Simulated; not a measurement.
GaP under load (space group I-4m2), PBEsol with spin-orbit coupling, rigid bands. Condition of this run: uniaxial stress zz = -2 GPa (compression positive) (the target of the relaxation). Band gap 1.32 eV, N_c = 2.61e19 cm⁻³ and N_v = 1.07e19 cm⁻³ at 300 K, conductivity masses along z (a = (0.00, 2.70, 2.77) Å; b = (2.70, 0.00, 2.77) Å; c = (2.70, 2.70, 0.00) Å) of 0.250 mₑ (electrons) and 0.478 mₑ (holes). Take k_BT = 0.02585 eV.

### Question
What built-in voltage has an abrupt junction with N_A = 1e17 and N_D = 1e17 cm⁻³, all dopants ionised?

### Answer
V_bi = E_g/e − (k_BT/e) ln(N_c N_v/(N_A N_D)) = 1.32 − 0.02585 × 10.24 = 1.06 V, for the computed gap.

### Question
What thermal injection velocity √(2k_BT/πm) limits a ballistic channel along the direction named?

### Answer
1.08e7 cm/s for electrons and 7.78e6 cm/s for holes, a ratio of √(m_h/m_e) = 1.38, for dilute carriers.

### Question
Find the intrinsic carrier density and the intrinsic Fermi level.

### Answer
n_i = √(N_c N_v) exp(−E_g/2k_BT) = 1.67e19 × exp(−25.53) = 1.4e8 cm⁻³. The level lies (k_BT/2) ln(N_v/N_c) = -12 meV from mid-gap (positive towards the conduction band). Each 0.1 eV added to the gap lowers n_i by a factor of 6.9.

Rigid bands with the computed gap; masses take one relaxation time for all states.
